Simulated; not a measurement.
CaTiO₃ (Pnma, No. 62), treated with r²SCAN (plane waves, PAW).

Settings: plane-wave cutoff 560 eV, 6×6×6 k mesh, Fermi–Dirac smearing 0.01 eV, no spin polarisation, scalar-relativistic PAW data made under PBE.

Computed at the level's own relaxed cell.

### Question
Give the computed equilibrium volume per atom, bulk modulus, band gap and pressure derivative B′ of the bulk modulus.

### Answer

- equilibrium volume per atom: 11.14 Å³/atom
- bulk modulus: 191 GPa
- band gap: 2.83 eV (direct)
- pressure derivative B′ of the bulk modulus: 4.2

Note: the relaxation could not lower the start's symmetry, so the cell can be a saddle point above a distorted one; the bulk modulus comes from volumes at which shape and atoms were relaxed.

Computed values are for the static lattice.

Cost on a shared machine: roughly 100 core-minutes.

The program is a first-principles code.
